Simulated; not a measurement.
System: cubic perovskite SrVO3. Method: PBEsol (PAW).

Run with plane-wave cutoff 520 eV, 18×18×18 k mesh, Fermi–Dirac smearing of 0.0435 eV width, no spin polarisation, scalar-relativistic PAW data made under PBE.

Computed at the level's own relaxed cell.

```
CELL_PARAMETERS angstrom
      3.80965     0.00000     0.00000
      0.00000     3.80965     0.00000
      0.00000     0.00000     3.80965
ATOMIC_POSITIONS crystal
  Sr 0.00000 0.00000 0.00000
  V  0.50000 0.50000 0.50000
  O  0.50000 0.00000 0.50000
  O  0.00000 0.50000 0.50000
  O  0.50000 0.50000 0.00000
```

### Question
Give the elastic tensor (Voigt notation, GPa, ions relaxed, in the Cartesian axes of the cell as printed).

### Answer

```
  349.5   125.3   125.3     0.0     0.0     0.0
  125.3   349.5   125.3     0.0     0.0     0.0
  125.3   125.3   349.5     0.0     0.0     0.0
    0.0     0.0     0.0   121.2     0.0     0.0
    0.0     0.0     0.0     0.0   121.2     0.0
    0.0     0.0     0.0     0.0     0.0   121.2
```

Note: the relaxation could not lower the start's symmetry, so the cell can be a saddle point above a distorted one.

The computed numbers hold no vibrational or temperature effects.
